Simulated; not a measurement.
```
CELL_PARAMETERS angstrom
      6.43629     0.00000     0.00000
     -3.21814     5.57399     0.00000
      0.00000     0.00000    31.01956
ATOMIC_POSITIONS crystal
  Ga 0.16453 0.33547 0.00173
  Ga 0.16453 0.82906 0.00173
  Ga 0.67094 0.33547 0.00173
  Ga 0.66667 0.83333 0.00029
  N  0.16547 0.33453 0.06548
  N  0.16547 0.83094 0.06548
  N  0.66906 0.33453 0.06548
  N  0.66667 0.83333 0.06456
  Ga 0.33333 0.16667 0.08514
  Ga 0.33405 0.66703 0.08603
  Ga 0.83297 0.16595 0.08603
  Ga 0.83297 0.66703 0.08603
  N  0.33333 0.16667 0.14931
  N  0.33389 0.66694 0.14982
  N  0.83306 0.16611 0.14982
  N  0.83306 0.66694 0.14982
  Ga 0.16690 0.33310 0.17019
  Ga 0.16690 0.83380 0.17019
  Ga 0.66620 0.33310 0.17019
  Ga 0.66667 0.83333 0.17056
  N  0.16673 0.33327 0.23410
  N  0.16673 0.83346 0.23410
  N  0.66654 0.33327 0.23410
  N  0.66667 0.83333 0.23435
  Ga 0.33333 0.16667 0.25474
  Ga 0.33301 0.66650 0.25475
  Ga 0.83350 0.16699 0.25475
  Ga 0.83350 0.66650 0.25475
  N  0.33333 0.16667 0.31862
  N  0.33296 0.66648 0.31864
  N  0.83352 0.16704 0.31864
  N  0.83352 0.66648 0.31864
  Ga 0.16680 0.33320 0.33928
  Ga 0.16680 0.83360 0.33928
  Ga 0.66640 0.33320 0.33928
  Ga 0.66667 0.83333 0.33898
  N  0.16691 0.33309 0.40322
  N  0.16691 0.83382 0.40322
  N  0.66618 0.33309 0.40322
  N  0.66667 0.83333 0.40270
  Ga 0.33333 0.16667 0.42428
  Ga 0.33429 0.66714 0.42361
  Ga 0.83286 0.16571 0.42361
  Ga 0.83286 0.66714 0.42361
  N  0.33333 0.16667 0.48886
  N  0.33489 0.66745 0.48746
  N  0.83255 0.16511 0.48746
  N  0.83255 0.66745 0.48746
  Al 0.16461 0.33539 0.50579
  Al 0.16461 0.82923 0.50579
  Al 0.67077 0.33539 0.50579
  Al 0.66667 0.83333 0.50649
  N  0.15353 0.34647 0.56689
  N  0.15353 0.80706 0.56689
  N  0.69294 0.34647 0.56689
  N  0.66667 0.83333 0.56877
  In 0.33333 0.16667 0.58887
  Al 0.33184 0.66592 0.58768
  Al 0.83408 0.16816 0.58768
  Al 0.83408 0.66592 0.58768
  N  0.33333 0.16667 0.65829
  N  0.33411 0.66705 0.64991
  N  0.83295 0.16589 0.64991
  N  0.83295 0.66705 0.64991
  Al 0.16278 0.33722 0.67070
  Al 0.16278 0.82557 0.67070
  Al 0.67443 0.33722 0.67070
  Al 0.66667 0.83333 0.66962
  N  0.15223 0.34777 0.73161
  N  0.15223 0.80445 0.73161
  N  0.69555 0.34777 0.73161
  N  0.66667 0.83333 0.73238
  In 0.33333 0.16667 0.75244
  Al 0.33249 0.66625 0.75228
  Al 0.83375 0.16751 0.75228
  Al 0.83375 0.66625 0.75228
  N  0.33333 0.16667 0.82220
  N  0.33495 0.66748 0.81438
  N  0.83252 0.16505 0.81438
  N  0.83252 0.66748 0.81438
  Al 0.16299 0.33701 0.83491
  Al 0.16299 0.82598 0.83491
  Al 0.67402 0.33701 0.83491
  Al 0.66667 0.83333 0.83433
  N  0.15219 0.34781 0.89580
  N  0.15219 0.80438 0.89580
  N  0.69562 0.34781 0.89580
  N  0.66667 0.83333 0.89712
  In 0.33333 0.16667 0.91648
  Al 0.33146 0.66573 0.91659
  Al 0.83427 0.16854 0.91659
  Al 0.83427 0.66573 0.91659
  N  0.33333 0.16667 0.98557
  N  0.33337 0.66668 0.97884
  N  0.83332 0.16663 0.97884
  N  0.83332 0.66668 0.97884
```

Levels used, each named beside its values: PBE (plane waves to 420 eV, PAW); HSE06 (plane waves to 420 eV, PAW). Geometries and values that name no level are of the first. Spin–orbit coupling is left out; PBE gaps are too small against experiment. Its k-point mesh 4×4×1, Fermi–Dirac width 0.01 eV. HSE06 ran on meshes of its own (9×9×4, 3×3×4); its edges and gaps are taken over the mesh and over extra points off it, mostly where PBE has its edges.

Q: This cell holds two materials in layers. Name them, and give its gap and band alignment.

A: A (0001) superlattice of 6 layers of GaN and 6 of Al0.875In0.125N (both in the wurtzite type), in-plane lattice that of GaN; the cell holds Ga24N48Al21In3 (the alloy is one fixed pattern in a 16-atom cell, repeated, and so ordered). Offsets are the edge of Al0.875In0.125N less that of GaN.
* **PBE gap of the superlattice over the mesh and listed points off it**: 1.97 eV
* **slope of the mean potential energy in GaN**: -2.7 MV/cm × e
* **slope of the mean potential energy in Al0.875In0.125N**: +3.0 MV/cm × e
* **valence offset, Al0.875In0.125N less GaN (PBE)**: -0.39 eV
* **conduction offset, Al0.875In0.125N less GaN (PBE)**: +0.89 eV
* **alignment (PBE)**: type I (straddling)
* **valence offset, Al0.875In0.125N less GaN (HSE06 edges on the PBE line-up)**: -0.44 eV
* **conduction offset, Al0.875In0.125N less GaN (HSE06 edges on the PBE line-up)**: +0.87 eV
* **alignment (HSE06 edges on the PBE line-up)**: type I (straddling)
